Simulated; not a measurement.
**GeS, stacking variants**

Start from GeS in the GeS type structure (space group Pnma, No. 62; layered, stacked along the Cartesian x axis).

```
CELL_PARAMETERS angstrom
     10.66092     0.00000     0.00000
      0.00000     3.68123     0.00000
      0.00000     0.00000     4.35573
ATOMIC_POSITIONS crystal
  Ge 0.62456 0.75000 0.63494
  Ge 0.87544 0.25000 0.13494
  Ge 0.37544 0.25000 0.36506
  Ge 0.12456 0.75000 0.86506
  S  0.34932 0.75000 0.99502
  S  0.15068 0.25000 0.49502
  S  0.65068 0.25000 0.00498
  S  0.84932 0.75000 0.50498
```

Each stacking is named by its start and then relaxed, atoms and cell, within the symmetry of that start. This holds the shift between layers fixed in the cells of one layer, while layers can slide in those of two: the two with a turned second layer end alike in every column, so they don't show that such a shift costs nothing; a/√3 is a third of the long diagonal of a hexagonal layer's cell, and shifts in brackets are in units of the in-plane vectors.

All numbers come from PBE-D3(BJ), PAW, 420 eV (no spin-orbit coupling).

Notes on the quantities. energy relative to the base: σ→0; gap character: in this cell's own zone, which can be folded.

```tsv
change	band gap	energy relative to the base	gap character	density
base	1.24 eV	0 meV/atom	–	4.07 g/cm³
two layers a cell, second turned by 180° and not shifted, start Pnnm	0.62 eV	+28 meV/atom	indirect, Γ–X (67 % along) → Γ	4.00 g/cm³
one layer a cell, next layer shifted by [1/2, 0], start Cmc2_1	1.01 eV	+9 meV/atom	direct at Y	4.06 g/cm³
one layer a cell, next layer not shifted, start Pmn2_1	1.04 eV	+39 meV/atom	indirect, Γ–Z (78 % along) → S–Y (18 % along)	3.92 g/cm³
one layer a cell, next layer shifted by [0, 1/2], start Ama2	0.57 eV	+24 meV/atom	indirect, Y–F₀ (87 % along) → Y	4.00 g/cm³
two layers a cell, second turned by 180° and shifted by [0, 1/2], start Pnnm	0.62 eV	+28 meV/atom	indirect, Γ–X (67 % along) → Γ	4.00 g/cm³
one layer a cell, next layer shifted by [1/2, 1/2], start Imm2	0.25 eV	+60 meV/atom	indirect, G₀–X (13 % along) → X	3.73 g/cm³
```

Whether these cells are dynamically stable was not tested. The program warned that a D3 coordination switch lies within reach, so dispersion energies are less smooth here. A zero or small gap of GeS can be the functional's error rather than a property of the material. k-point labels follow each cell's own Brillouin zone.
